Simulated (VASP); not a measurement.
# NaF: stress against strain

NaF (rock salt, Fm-3m, 12.407 Å³/atom and stress up to 0.12 GPa in the relaxed cell, cube axes along x, y and z) under a strain ε along a cube axis (axis z), the other axes held. PBEsol in VASP (plane waves, PAW), 600 eV, 12×12×12 Γ-centred mesh, Gaussian smearing 0.05 eV; ions are relaxed, or left where forces stay under 0.02 eV/Å, within the symmetry of each cell. Stress is positive for a compressed cell.

Here s stands for strain and y for stress zz.

```csv
strain (%),stress zz (GPa)
-3.00,?
-1.50,1.61
-1.00,1.00
-0.50,0.42
0.00,-0.12
0.50,-0.62
1.00,-1.09
1.50,-1.53
```

**Question.** Fit y against s with a straight line, and predict the withheld value at s = -3.00.

**Answer.** Means: s 0, y -0.047. About the means, the sum of products is -7.3200 and the sum of squares of s is 7.0000; the slope is their ratio. Least squares gives y = -0.047 - 1.0457·s. Residuals (row less fit): 0.088, 0.001, -0.056, -0.073, -0.050, 0.003, 0.086; standard error 0.072 (degrees of freedom: 5). The slope gives the elastic constant C11 = 105 ± 3 GPa (± standard error of the fit, which holds the terms cut off). At the withheld row, y = -0.047 - 1.0457 × (-3.0) = 3.090 GPa. The calculation gives 3.72 GPa, 0.630 GPa above the prediction (12.0 % of the range of y in the table). The row lies outside the fitted rows, so this is an extrapolation. From the scatter of the fitted rows alone, a prediction at this place has a standard error of 0.113 GPa, so the miss is 5.6 times that.

A polynomial of degree 2 through the 12 other runs of the series gives 3.67 there, so most of the miss is curvature that the fit leaves out. Rows are the converged runs of the series near zero and its far end, less any whose ions stayed unrelaxed beside relaxed ones; series whose fitted rows scatter by over a few per cent of the range, as at a crossing or softening among them, aren't shown in this form. Most that stay on the fit to the last digits aren't either.
